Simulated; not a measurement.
InP (I-4m2), PBEsol with spin-orbit coupling, rigid bands run with an electronic-structure code: Condition of this run: uniaxial stress zz = -2 GPa (compression positive) (the target of the relaxation). band gap 0.41 eV, N_c = 2.60e17 cm⁻³ and N_v = 9.70e18 cm⁻³ at 300 K, conductivity masses along z (a = (0.00, 2.91, 3.03) Å; b = (2.91, 0.00, 3.03) Å; c = (2.91, 2.91, 0.00) Å) of 0.0605 mₑ (electrons) and 0.548 mₑ (holes). Take k_BT = 0.02585 eV.

### Question
What thermal injection velocity √(2k_BT/πm) limits a ballistic channel along the direction named?

### Answer
2.19e7 cm/s for electrons and 7.27e6 cm/s for holes, a ratio of √(m_h/m_e) = 3.01, for dilute carriers.

### Question
Find the intrinsic carrier density and the intrinsic Fermi level.

### Answer
n_i = √(N_c N_v) exp(−E_g/2k_BT) = 1.59e18 × exp(−7.93) = 5.7e14 cm⁻³. The level lies (k_BT/2) ln(N_v/N_c) = 47 meV from mid-gap (positive towards the conduction band). Each 0.1 eV added to the gap lowers n_i by a factor of 6.9.

Rigid, parabolic bands with the computed gap; masses take one relaxation time for all states.
